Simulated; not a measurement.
**NbAs: pressure 5 GPa**

The reference is NbAs (space group I4_1md, No. 109; a = 3.458 Å, c = 11.764 Å).

It is then changed as follows: a hydrostatic pressure of 5 GPa.

Calculations: r2SCAN (PAW; 500 eV plane waves; scalar-relativistic without spin-orbit coupling). k-mesh 19×19×19 (Γ-centred); smearing 0.05 eV (Fermi–Dirac).

```csv
quantity,base,changed,shift
volume per atom,17.59 Å³,17.10 Å³,-0.482 Å³
density,7.92 g/cm³,8.15 g/cm³,+0.223 g/cm³
lattice parameter a,3.458 Å,3.432 Å,-0.026 Å
c/a ratio,3.402,3.385,-0.017
shortest interatomic distance,2.624 Å,2.600 Å,-0.024 Å
enthalpy H = E + PV relative to the base's energy,–,+0.54 eV/atom,–
band gap,zero,zero,–
```

Final structure:

```yaml
crystal:
  lattice:
    - [-1.71597, 1.71597, 5.80842]
    - [1.71597, -1.71597, 5.80842]
    - [1.71597, 1.71597, -5.80842]
  atoms:
    - { symbol: Nb, position: [0.99893, 0.99893, 0.00000] }
    - { symbol: Nb, position: [0.74893, 0.24893, 0.50000] }
    - { symbol: As, position: [0.41707, 0.41707, 0.00000] }
    - { symbol: As, position: [0.16707, 0.66707, 0.50000] }
```

Load acts through the strain it causes; cell and atoms are relaxed under it. No phonon test of stability was made. Competing high-pressure phases were not computed. All final runs are without spin polarisation. NbAs is a Weyl semimetal, so the zero gap is a property of the material; the Weyl points themselves need spin-orbit coupling, which is left out here.
